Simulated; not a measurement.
**Convergence study of zone-centre phonons against the mesh for YB₂ (P6/mmm, 3 atoms in the cell)**

```xyz
3
Lattice="3.3173 0.0000 0.0000 -1.6587 2.8729 0.0000 0.0000 0.0000 3.8818" Properties=species:S:1:pos:R:3 pbc="T T T"
Y      0.0000     0.0000     0.0000
B      0.0000     1.9153     1.9409
B      1.6587     0.9576     1.9409
```

Method: LDA (PW92), default PAW files made with PBE (plane waves).

Base settings: basis.ecutwfc = 420 eV; kpoints.mp_grid.grid = 11 11 9; hamiltonian.xc = lda; hamiltonian.pseudopotentials = {kind: paw} (the program's default PAW files); scf.occupations.method = fermi_dirac; scf.occupations.width = 0.1 eV.

In this ladder: phonons.method = dfpt.

Frequencies are those of the unrelaxed cell, without the LO-TO term of polar crystals.

Only quantities that move along the ladder and can be compared are tabulated.

Core times come from one kind of shared machine, to one figure; runs under 30 s give none.

The starting cell comes from a database of computed structures (which also holds hypothetical and non-ambient phases and stackings), without a prior relaxation at this level. Its lattice was rescaled by up to half a per cent. In the base run, with a pressure of about -10 GPa the cell is away from its equilibrium volume at this level.

Steps (kpoints.mp_grid.grid): 3 3 3; 4 4 3; 5 5 4; 6 6 4; 7 7 5; 9 9 7; 11 11 8; 14 14 10; 17 17 13; 21 21 16; 26 26 19.

Question: What is the coarsest kpoints.mp_grid.grid that holds the highest zone-centre frequency within 1 cm⁻¹ of the last step, with all finer ones?

Answer: 17 17 13, at about 0.2 of the last step's time; the step before is off by 2.1 cm⁻¹.

Question: What is the coarsest kpoints.mp_grid.grid that holds the lowest optical frequency within 5 cm⁻¹ of the last step, with all finer ones?

Answer: 5 5 4; the step before is off by 60 cm⁻¹.

```tsv
kpoints.mp_grid.grid	highest zone-centre frequency (cm⁻¹)	lowest optical frequency (cm⁻¹)	core time / last (rough)
3 3 3	383.5	294.0	–
4 4 3	592.9	270.5	–
5 5 4	606.8	332.9	–
6 6 4	561.4	332.6	–
7 7 5	579.6	333.9	–
9 9 7	594.3	332.0	–
11 11 8	587.3	330.3	–
14 14 10	571.8	328.4	0.1
17 17 13	573.1	329.8	0.2
21 21 16	573.6	330.4	0.4
26 26 19	573.9	330.1	1
```

Keys are those of the program.
